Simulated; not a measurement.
A bare Ti wire along [11-20], 9 atoms a period, stretched and compressed along its axis from its relaxed period of 2.935 Å, atoms relaxed at each length.

All values below come from PBE (plane waves to 420 eV, PAW). Mesh 1×1×22. No spin polarisation, so a magnetic state wasn't tested. One-dimensional cell, images about 11 Å apart. An idealised model, cut from the bulk lattice. Symmetry and one short period hold its shape; lower forms weren't sought. Buckling under compression is shut out by symmetry and the short period. Energies are free energies at a Fermi–Dirac width of 0.05 eV, from the unstrained cell.

```csv
strain (%),energy (meV a period),axial force (nN)
-3.0,+59,-2.21
-1.5,+14,-1.07
0.0,0,0.00
+1.5,+13,+0.93
+3.0,+50,+1.67
+6.0,+171,+2.48
```

The slope of the force at zero strain is 66 nN.
